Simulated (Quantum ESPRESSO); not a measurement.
Output of a Quantum ESPRESSO run (abridged):

```
     Message from routine setup:
     using ibrav=0 with symmetry is DISCOURAGED, use correct ibrav instead
     G-vector sticks info
     --------------------
     sticks:   dense  smooth     PW     G-vecs:    dense   smooth      PW
     Sum         583     295     91                18341     6531    1165

     bravais-lattice index     =            0
     lattice parameter (alat)  =       5.1520  a.u.
     unit-cell volume          =     189.7414 (a.u.)^3
     number of atoms/cell      =            2
     number of atomic types    =            1
     number of electrons       =        30.00
     number of Kohn-Sham states=           19
     kinetic-energy cutoff     =      40.0000  Ry
     charge density cutoff     =     320.0000  Ry
     scf convergence threshold =      1.0E-10
     mixing beta               =       0.5000
     number of iterations used =            8  plain     mixing
     Exchange-correlation= SLA  PW   PSX  PSC
                           (   1   4  10   8   0   0   0)

     crystal axes: (cart. coord. in units of alat)
               a(1) = (   0.500000  -0.866025   0.000000 )
               a(2) = (   0.500000   0.866025   0.000000 )
               a(3) = (   0.000000   0.000000   1.602190 )

     reciprocal axes: (cart. coord. in units 2 pi/alat)
               b(1) = (  1.000000 -0.577350  0.000000 )
               b(2) = (  1.000000  0.577350 -0.000000 )
               b(3) = ( -0.000000  0.000000  0.624146 )

     ./tc_pbesol_v1.uspp.F.UPF
     Pseudo is Ultrasoft + core correction, Zval = 15.0
     Using radial grid of  965 points,  6 beta functions with:
     Q(r) pseudized with  8 coefficients,  rinner =    1.300   1.300   1.300
                                                       1.300   1.300

     atomic species   valence    mass     pseudopotential
     Tc               15.00    97.90720     Tc( 1.00)

      6 Sym. Ops. (no inversion) found

   Cartesian axes

     site n.     atom                  positions (alat units)
         1        Tc     tau(   1) = (   0.5000000   0.2886751   0.4188877  )
         2        Tc     tau(   2) = (   0.5000000  -0.2886751   1.2016424  )

   Crystallographic axes

     site n.     atom                  positions (cryst. coord.)
         1        Tc     tau(   1) = (  0.3333333  0.6666667  0.2614470  )
         2        Tc     tau(   2) = (  0.6666667  0.3333333  0.7500000  )

     number of k points=    72  Gaussian smearing, width (Ry)=  0.0073
                       cart. coord. in units 2pi/alat
        k(    1) = (   0.0000000   0.0000000   0.0000000), wk =   0.0033333
        k(    2) = (   0.0000000   0.0000000   0.1040243), wk =   0.0066667
        k(    3) = (   0.0000000   0.0000000   0.2080486), wk =   0.0066667
   [... 69 lines left out ...]

     Dense  grid:    18341 G-vectors     FFT dimensions: (  30,  30,  48)

     Smooth grid:     6531 G-vectors     FFT dimensions: (  24,  24,  36)

     Initial potential from superposition of free atoms

     starting charge      27.9999, renormalised to      30.0000

     negative rho (up, down):  2.621E-01 0.000E+00

     Self-consistent Calculation

     iteration #  1     ecut=    40.00 Ry     beta= 0.50
     Davidson diagonalization with overlap

---- Real-time Memory Report at c_bands before calling an iterative solver
            99 MiB given to the printing process from OS
            34 MiB allocation reported by mallinfo(arena+hblkhd)
------------------
     ethr =  1.00E-02,  avg # of iterations =  2.0

     negative rho (up, down):  2.610E-01 0.000E+00

     total energy              =    -348.00365715 Ry
     estimated scf accuracy    <       1.97948162 Ry

     iteration #  2     ecut=    40.00 Ry     beta= 0.50
     Davidson diagonalization with overlap

---- Real-time Memory Report at c_bands before calling an iterative solver
           120 MiB given to the printing process from OS
            41 MiB allocation reported by mallinfo(arena+hblkhd)
------------------
     ethr =  6.60E-03,  avg # of iterations =  2.0

     negative rho (up, down):  2.632E-01 0.000E+00

     total energy              =    -348.35629674 Ry
     estimated scf accuracy    <       0.01189175 Ry

     iteration #  3     ecut=    40.00 Ry     beta= 0.50
     Davidson diagonalization with overlap

---- Real-time Memory Report at c_bands before calling an iterative solver
           122 MiB given to the printing process from OS
            41 MiB allocation reported by mallinfo(arena+hblkhd)
------------------
     ethr =  3.96E-05,  avg # of iterations =  5.1

     negative rho (up, down):  2.622E-01 0.000E+00

     total energy              =    -348.36783912 Ry
     estimated scf accuracy    <       0.00662211 Ry

   [... 6 blocks of this kind left out ...]

     iteration # 10     ecut=    40.00 Ry     beta= 0.50
     Davidson diagonalization with overlap

---- Real-time Memory Report at c_bands before calling an iterative solver
           123 MiB given to the printing process from OS
            42 MiB allocation reported by mallinfo(arena+hblkhd)
------------------
     ethr =  7.20E-11,  avg # of iterations =  2.8

     negative rho (up, down):  2.606E-01 0.000E+00

     total energy              =    -348.36898831 Ry
     estimated scf accuracy    <          4.6E-10 Ry

     iteration # 11     ecut=    40.00 Ry     beta= 0.50
     Davidson diagonalization with overlap

---- Real-time Memory Report at c_bands before calling an iterative solver
           123 MiB given to the printing process from OS
            42 MiB allocation reported by mallinfo(arena+hblkhd)
------------------
     ethr =  1.54E-12,  avg # of iterations =  4.0

     negative rho (up, down):  2.606E-01 0.000E+00

     End of self-consistent calculation

          k = 0.0000 0.0000 0.0000 (   809 PWs)   bands (ev):

   -43.7392 -43.4742 -16.4182 -15.2328 -15.2328 -15.0306 -15.0306 -14.9881
    15.5896  17.4491  21.4081  21.4081  21.4999  22.1326  22.1326  22.9040
    22.9040  24.7439  25.6389

     occupation numbers
     1.0000   1.0000   1.0000   1.0000   1.0000   1.0000   1.0000   1.0000
     1.0000   1.0000   1.0000   1.0000   1.0000   1.0000   1.0000   0.9412
     0.9412   0.0000   0.0000

          k = 0.0000 0.0000 0.1040 (   803 PWs)   bands (ev):

   -43.7224 -43.4917 -16.3289 -15.2199 -15.2199 -15.0882 -15.0439 -15.0439
    15.8985  17.5436  21.2711  21.2711  21.3339  21.9632  21.9632  23.2909
    23.2909  23.8902  25.6532

     occupation numbers
     1.0000   1.0000   1.0000   1.0000   1.0000   1.0000   1.0000   1.0000
     1.0000   1.0000   1.0000   1.0000   1.0000   1.0000   1.0000   0.0000
     0.0000   0.0000   0.0000

   [... 70 blocks of this kind left out ...]

     the Fermi energy is    23.0146 ev

!    total energy              =    -348.36898831 Ry
     estimated scf accuracy    <          5.6E-11 Ry
     smearing contrib. (-TS)   =      -0.00063516 Ry
     internal energy E=F+TS    =    -348.36835315 Ry

     The total energy is F=E-TS. E is the sum of the following terms:
     one-electron contribution =     -43.11696535 Ry
     hartree contribution      =      43.42334334 Ry
     xc contribution           =     -63.84653514 Ry
     ewald contribution        =    -284.82819599 Ry

     convergence has been achieved in  11 iterations

     negative rho (up, down):  2.606E-01 0.000E+00

     Forces acting on atoms (cartesian axes, Ry/au):

     atom    1 type  1   force =     0.00000000    0.00000000    0.00034127
     atom    2 type  1   force =     0.00000000    0.00000000   -0.00034127

     Total force =     0.000483     Total SCF correction =     0.000004

     negative rho (up, down):  2.606E-01 0.000E+00
          total   stress  (Ry/bohr**3)                   (kbar)     P=      -14.09
  -0.00008675   0.00000000   0.00000000          -12.76        0.00        0.00
   0.00000000  -0.00008675   0.00000000            0.00      -12.76        0.00
   0.00000000   0.00000000  -0.00011377            0.00        0.00      -16.74

   JOB DONE.
```

Question: Reconstruct the input of this run.

Answer: Other spellings and defaults could give the same log, and not every line can be read from it. The input that was run (DFT, PBEsol, plane waves, GBRV 1.5 ultrasoft (PBESOL) pseudopotentials):

```fortran
&CONTROL
    calculation = 'scf'
    prefix = 'scf'
    outdir = './tmp'
    pseudo_dir = './'
    verbosity = 'high'
    tprnfor = .true.
    tstress = .true.
/
&SYSTEM
    ibrav = 0
    celldm(1) = 5.1519602699
    nat = 2
    ntyp = 1
    ecutwfc = 40
    ecutrho = 320
    occupations = 'smearing'
    smearing = 'gauss'
    degauss = 0.0073499
/
&ELECTRONS
    conv_thr = 1.0d-10
    mixing_beta = 0.5
/
ATOMIC_SPECIES
Tc    97.9072  tc_pbesol_v1.uspp.F.UPF
ATOMIC_POSITIONS {crystal}
Tc    0.3333333333    0.6666666667    0.2614470000
Tc    0.6666666667    0.3333333333    0.7500000000
K_POINTS {automatic}
10 10 6  0 0 0
CELL_PARAMETERS {alat}
   0.5000000000    -0.8660254038     0.0000000000
   0.5000000000     0.8660254038     0.0000000000
   0.0000000000     0.0000000000     1.6021898008
```

The starting cell has typed, rounded lattice constants, without a prior relaxation at this level. Its lattice was rescaled by up to half a per cent. One atom was moved a little off its site on purpose. Spin polarisation is off.
